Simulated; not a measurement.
Reference: WS2 (R3m), PBEsol+D3BJ, rigid bands (plane waves, PAW, scalar-relativistic); axes and stresses refer to this cell.

```yaml
crystal:
  lattice:
    - [1.56016, 0.90076, 5.83965]
    - [-1.56016, 0.90076, 5.83965]
    - [0.00000, -1.80152, 5.83965]
  atoms:
    - { symbol: W, position: [0.00064, 0.00064, 0.00064] }
    - { symbol: S, position: [0.42357, 0.42357, 0.42357] }
    - { symbol: S, position: [0.24449, 0.24449, 0.24449] }
```

The Seebeck coefficient, p-type 1e19 cm⁻³ comes out as 229 μV/K, the electron mass along x is 0.56 mₑ and the hole mass along x is 0.46 mₑ.

Change: spin-orbit coupling switched on. What happens to Seebeck coefficient, p-type 1e19 cm⁻³, electron mass along x, hole mass along x?

Seebeck coefficient, p-type 1e19 cm⁻³ moves little, to 228 μV/K; electron mass along x falls to 0.51 mₑ; hole mass along x moves little, to 0.46 mₑ.

Masses are for dilute carriers at 300 K, harmonic means over directions unless an axis is named. Seebeck coefficients are for the stated density at 300 K, with one relaxation time for all states and whether or not that doping can be reached. Spin-orbit coupling is left out unless a row names it; here it hardly moves these two hole values. 

WS2 (R3m) is not the form stable at room temperature and pressure; it is a metastable, high-pressure, high- or low-temperature or hypothetical form. PBEsol with a dispersion correction tends to overbind, so the cell can be several per cent short, in bad cases over ten, which usually narrows a gap: WS2 (R3m).
